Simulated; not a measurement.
Starting geometry of a relaxation of a model of amorphous C$_{80}$, as a machine-learned potential (CHGNet) and a short ab initio anneal left it, thermal displacements included (the thermostat lags, so the frame can be far hotter than the set 300 K). It is a model cell: composition and starting density were chosen by hand, and all elements were melted together.

```
CELL_PARAMETERS angstrom
      9.00903     0.00000     0.00000
      0.00000     9.00903     0.00000
      0.00000     0.00000     9.00903
ATOMIC_POSITIONS crystal
  C  0.35822 0.18704 0.93771
  C  0.38337 0.08144 0.67920
  C  0.92803 0.54375 0.89022
  C  0.48918 0.45126 0.52003
  C  0.96994 0.14031 0.06307
  C  0.07999 0.80752 0.72225
  C  0.65480 0.39689 0.12503
  C  0.90990 0.47882 0.62704
  C  0.38673 0.94979 0.22749
  C  0.16748 0.88567 0.61023
  C  0.19279 0.26336 0.09982
  C  0.88597 0.39097 0.86626
  C  0.75777 0.92510 0.62188
  C  0.82490 0.15360 0.49490
  C  0.07821 0.47928 0.25025
  C  0.99621 0.69760 0.67103
  C  0.82082 0.20863 0.34915
  C  0.67584 0.79797 0.63990
  C  0.90748 0.87395 0.09556
  C  0.73001 0.31646 0.00673
  C  0.32774 0.30978 0.03713
  C  0.95928 0.52416 0.48593
  C  0.66671 0.18900 0.97011
  C  0.12762 0.91738 0.46120
  C  0.95453 0.46164 0.33975
  C  0.47336 0.32574 0.76714
  C  0.61418 0.69441 0.54165
  C  0.91730 0.64944 0.99938
  C  0.62295 0.55963 0.31286
  C  0.59423 0.82347 0.77453
  C  0.33493 0.80038 0.20432
  C  0.19666 0.04572 0.40503
  C  0.82665 0.18827 0.65713
  C  0.62169 0.93206 0.86712
  C  0.92764 0.58116 0.73270
  C  0.36260 0.72617 0.08155
  C  0.44323 0.17268 0.55753
  C  0.70163 0.52617 0.18596
  C  0.89065 0.29853 0.00330
  C  0.95461 0.29879 0.14449
  C  0.08523 0.84669 0.87484
  C  0.71936 0.81463 0.31196
  C  0.48037 0.57936 0.77739
  C  0.44937 0.44035 0.86831
  C  0.89185 0.02566 0.12409
  C  0.80628 0.78427 0.17429
  C  0.55655 0.28414 0.17273
  C  0.54362 0.57189 0.62727
  C  0.98668 0.79163 0.99032
  C  0.08477 0.35967 0.14642
  C  0.21428 0.95688 0.85004
  C  0.88210 0.32686 0.71645
  C  0.37090 0.46030 0.00804
  C  0.49688 0.00711 0.11484
  C  0.01568 0.66211 0.50277
  C  0.77109 0.05689 0.73328
  C  0.30039 0.57705 0.08630
  C  0.08975 0.78081 0.40193
  C  0.18384 0.73755 0.27467
  C  0.51972 0.42549 0.37160
  C  0.22319 0.07894 0.93308
  C  0.57014 0.15046 0.09493
  C  0.70097 0.06978 0.85776
  C  0.79002 0.00118 0.49821
  C  0.26281 0.98687 0.70126
  C  0.13435 0.13054 0.04265
  C  0.82601 0.07025 0.26637
  C  0.34081 0.05775 0.34525
  C  0.75963 0.95385 0.35747
  C  0.43239 0.17791 0.80390
  C  0.88153 0.33032 0.30678
  C  0.48596 0.71816 0.82748
  C  0.78749 0.64075 0.11683
  C  0.43873 0.78217 0.95760
  C  0.64586 0.68492 0.38974
  C  0.50066 0.28514 0.30694
  C  0.20162 0.58406 0.23829
  C  0.43306 0.17667 0.39557
  C  0.52540 0.90282 0.99306
  C  0.46826 0.32021 0.61419
```

The numbers are results of PBE-D3(BJ), scalar-relativistic without spin-orbit coupling (plane waves to 420 eV, PAW), not measurements. Sampling: one k-point at (1/4, 1/4, 1/4); Fermi-Dirac width 0.05 eV; no spin polarisation. The cell may change its volume, not its shape.

Cut-offs for bonds: C-C 1.72 Å.

Q: What does the relaxation do?

A: The energy falls by 262 meV/atom in 25 steps, and the largest force component goes from 7.12 to 0.024 eV/Å. Self-consistency was reached. The volume changes by +7.3 %, to 784.7 Å³ (the energy change holds a step of up to some meV/atom where a fresh plane-wave basis is taken at the new cell). Stress components of up to 4.1 GPa stay. Mean coordination at one set of cut-offs (metal atoms count anions alone where O, N, F or Cl are present): C 3.02 to 3.05. A later run seeded with moments kept them and lay lower, so this end isn't the lowest state found.

Q: How do the atoms move (Å, apart from the cell's own change and a common shift)?

A: 
```csv
atom,dx,dy,dz
C70,-0.59,0.28,-0.16
C24,0.49,-0.36,0.16
C2,-0.47,0.36,-0.11
C58,0.46,-0.37,0.12
C37,-0.46,0.35,-0.16
C32,0.34,-0.43,0.03
C26,-0.49,0.19,-0.14
C74,0.31,-0.16,0.31
C44,-0.24,0.26,-0.26
C51,-0.38,0.21,0.04
C17,0.36,-0.19,0.10
C59,0.34,-0.19,0.12
C12,-0.39,-0.09,0.03
C55,0.34,-0.19,0.05
C1,-0.36,0.04,-0.13
C42,0.33,-0.17,0.07
C28,-0.29,-0.01,-0.24
C72,0.29,-0.05,0.22
C3,-0.31,-0.04,-0.20
C13,-0.21,0.28,0.09
C60,0.31,0.14,0.13
C49,-0.28,0.08,-0.21
C25,0.28,-0.19,0.10
C80,-0.22,0.22,-0.12
C16,0.25,-0.16,-0.14
C22,0.24,-0.21,0.03
C69,0.27,-0.14,0.07
C75,0.28,-0.01,0.10
C8,0.13,-0.26,0.03
C18,-0.14,0.23,0.10
C56,-0.21,0.19,-0.05
C21,-0.18,0.04,-0.22
C53,-0.18,-0.01,-0.21
C41,-0.20,0.12,-0.14
C65,-0.23,0.13,0.08
C4,0.21,0.08,0.11
C35,0.20,-0.14,-0.05
C77,0.06,-0.04,-0.24
C71,0.20,-0.13,-0.09
C20,-0.05,0.01,-0.24
C52,-0.23,0.06,-0.07
C61,-0.12,0.03,0.21
C67,0.15,-0.17,0.06
C66,-0.13,0.15,0.11
C63,-0.22,0.01,0.03
C36,0.14,-0.12,0.12
C34,-0.09,0.06,0.18
C76,0.08,0.17,0.10
C23,-0.16,-0.11,-0.02
C29,0.18,-0.07,0.05
C78,-0.13,0.13,-0.04
C10,0.06,0.05,0.17
C27,0.14,0.06,0.10
C7,0.04,-0.06,-0.14
C30,0.08,-0.02,0.14
C15,0.13,0.04,-0.07
C43,0.11,0.09,-0.07
C79,0.04,0.04,0.15
C46,0.04,-0.14,0.04
C39,-0.08,-0.13,-0.03
C11,-0.06,0.13,-0.02
C48,0.02,0.12,-0.08
C33,-0.09,0.10,-0.06
C68,0.12,-0.05,-0.04
C73,0.09,-0.05,-0.09
C38,-0.02,0.00,-0.14
C5,-0.06,0.10,0.05
C47,0.12,-0.01,0.05
C14,0.07,-0.05,0.09
C9,0.12,0.02,0.01
C45,0.03,-0.03,0.11
C19,-0.10,-0.01,-0.04
C57,0.09,-0.04,0.04
C31,-0.01,0.05,0.08
C40,-0.08,-0.01,0.01
C50,0.00,0.07,0.03
C6,0.00,-0.04,-0.05
C54,0.02,-0.01,0.04
C64,-0.04,0.01,0.02
C62,-0.04,-0.01,-0.01
```
